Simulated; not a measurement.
The reference is a 9-atom supercell of WSi2 (space group I4/mmm, No. 139; a = 3.2115 Å, c = 7.8041 Å) at its relaxed geometry.

Level of theory: r2SCAN, no spin-orbit coupling.

Base values:

| Quantity | Value |
|---|---|
| Pressure | 0.0 GPa |

Now apply this change: a neutral Si on a W site (antisite), atoms relaxed at fixed cell, starting from a slightly rattled geometry.

### Question
What does the calculation give for the pressure after the change?

### Answer
The pressure goes from zero to 2.7 GPa.

### Question
How far does the substituted atom move relative to the two remaining W atoms?

### Answer
It moves by about 0.7 Å relative to them. Part of this is the W atoms' own motion in the opposite direction, so the shift from the original lattice site is smaller.

In so small a cell the defect repeats every few ångströms: this is an ordered compound, not a dilute defect. All final runs are without spin polarisation. The defect cell is not spin-polarised.
